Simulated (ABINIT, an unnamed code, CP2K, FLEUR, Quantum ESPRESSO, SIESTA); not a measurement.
**One structure in several programs: AlCo (P1, 2 atoms in the cell)**

Self-consistent single point, at a second geometry (atoms moved at random). First geometry:

```
AlCo
1.0
    2.79515     0.00000     0.00000
    0.00000     2.79515     0.00000
    0.00000     0.00000     2.79515
Al Co
1 1
Direct
  0.00000   0.00000   0.00000
  0.50000   0.50000   0.50000
```

Second geometry:
```
AlCo
1.0
    2.79515     0.00000     0.00000
    0.00000     2.79515     0.00000
    0.00000     0.00000     2.79515
Al Co
1 1
Cartesian
 -0.01272  -0.00699  -0.01395
  1.41030   1.40456   1.41153
```

Shared settings, as the unnamed code writes them: kpoints.mp_grid.grid = 9 9 9; scf.occupations.method = gaussian; scf.occupations.width = 0.272 eV. Potentials and cutoffs stand in the table.

```csv
code,model,ΔF from the first geometry (meV/atom),pressure (GPa),largest force (eV/Å),cutoff
Quantum ESPRESSO,"PBE, PseudoDojo standard norm-conserving (PBE) pseudopotentials",3.7,12.45,0.365,100 Ry
FLEUR,"PBE, all-electron FLAPW (FLEUR), scalar-relativistic valence",–,–,0.375,Kmax 4.1 1/bohr
ABINIT,"PBE, PAW (JTH v2.0 PBE PAW)",3.7,12.49,0.363,60 Ry
SIESTA,"GGA PBE, numerical atomic orbitals DZP, PseudoDojo PBE standard norm-conserving potentials (rewritten from UPF to PSML)",3.7,10.99,0.373,grid 350 Ry
CP2K,"PBE, GPW, DZVP-MOLOPT-SR-GTH basis, GTH-PBE potentials (GTH_POTENTIALS)",4.0,10.53,0.418,grid 600 Ry
unnamed code,"PBE, PAW files",3.6,12.45,0.362,420 eV
```

A dash marks a value that a program does not give, or that is left out as unsure.

On the unnamed code's run: spin polarisation is off.

The spread over the programs that give each value: ΔF from the first geometry within 0.4 meV/atom; pressure within 1.96 GPa; largest force within 0.056 eV/Å.

SIESTA and CP2K use small atom-centred bases, whose incompleteness enters pressures, forces and empty levels differently from a plane-wave cutoff. FLEUR treats all electrons, but the usual bases taken here (sphere radii, linearisation, local orbitals, empty states) were not tested for convergence, so the values are no reference for the others. The unnamed code's pressure is given at a fixed set of plane waves, as the other plane-wave codes print theirs; with its correction for the finite basis it is 12.55 GPa. In the pressure, SIESTA (by 1.46) and CP2K (by 1.92) lie more than 1 GPa from the median of the plane-wave programs.

The starting cell comes from a database of computed structures (which also holds hypothetical and non-ambient phases and stackings), without a prior relaxation at this level. Its lattice was rescaled by a random factor within 2.5 % of one. For this run, on top of that: atoms moved at random.

Left out of this page: GPAW (unsound by tests on forces, stress, charge or solver warnings); Elk (not drawn, or without a comparable value).

Keys are those of the unnamed code.
